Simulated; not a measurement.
# Competing hops of Hf vacancy in HfC (Fm-3m), neutral cell

Defect: Hf vacancy in HfC (Fm-3m), neutral cell. These are PBE, PAW (plane waves to 420 eV) values and carry that method's errors.

64-site cell at the relaxed PBE lattice, a 2×2×2 k-point mesh shifted by half a step, smearing 0.10 eV, spin-restricted, no finite-size correction. Energies are static. Spin-orbit coupling is left out. Forms of the defect that were not tried may lie lower.

Barriers: single points on a 3×3×3 k-point mesh shifted by half a step at the bands' geometries.

| Route | Start site over the lowest site run (eV) | Hop (Å) | Forward barrier (eV) | Backward barrier (eV) | Neighbours at the start | Neighbours at the saddle | Saddle order | Forward, on the band's own sampling (eV) |
|---|---|---|---|---|---|---|---|---|
| a nearby Hf atom hops onto the vacant site | 0.51 | 3.23 | 5.68 | 5.68 | 2 C at 2.31, 2 C at 2.32, 2 C at 2.35 Å | 2 C at 2.03, 2 C at 2.57 Å | not checked, on a symmetry element | 5.67 |

Paths come from climbing-image nudged elastic band runs.  A band can be held on a symmetry element, so unchecked saddle points there may be too high. A further band (C moves across to the other sublattice, leaving an antisite beside a new vacancy, 2.61 Å) gave 2.70 eV forward on its own sampling, 3.24 eV above the lowest site run, and turns the vacancy into another defect, so it is not a hop of the vacancy from one Hf site to the next and is left out of the table. That end, a carbon antisite beside a C vacancy, is the lowest site run: the plain Hf vacancy, where the hop in the table starts, lies 0.51 eV above it.

The whole set of runs took around 12 core-hours (rough).
